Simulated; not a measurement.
Antifluorite K2S, treated with r²SCAN (plane waves, PAW).

Numerical settings: plane-wave cutoff 560 eV, 8×8×8 k mesh, Fermi–Dirac smearing 0.01 eV, scalar-relativistic PAW data made under PBE.

Energies at three volumes about the minimum:

```tsv
V (Å³/atom)	E − E_lowest (meV/atom)
33.178	0.89
33.855	0.00
34.532	0.82
```

### Question
Fit a parabola by hand: where is the minimum, what lattice constant follows, and what is the bulk modulus?

### Answer
Slopes: (0.00 − 0.89)/(33.855 − 33.178) = -1.315 and (0.82 − 0.00)/(34.532 − 33.855) = 1.211 meV/Å³. Curvature E″ = 2 × (1.211 − (-1.315))/(34.532 − 33.178) = 3.731 meV/Å⁶. From the middle of the first interval, the slope vanishes at V0 = 33.5165 − (-1.315)/3.731 = 33.869 Å³/atom. B = V0 E″ = 33.869 × 3.731 meV/Å³ × 0.1602 GPa per meV/Å³ = 20.2 GPa. With 12 atoms in the cube, a = (12 × 33.869)^(1/3) = 7.407 Å. The full Birch–Murnaghan fit to all volumes gives V0 = 33.855 Å³/atom and B0 = 20.2 GPa.

Measured, for comparison: lattice constant a 7.391 Å (temperature not stated, not corrected to a static lattice; as tabulated in Syrotyuk et al. (2015), arXiv:1510.06546).
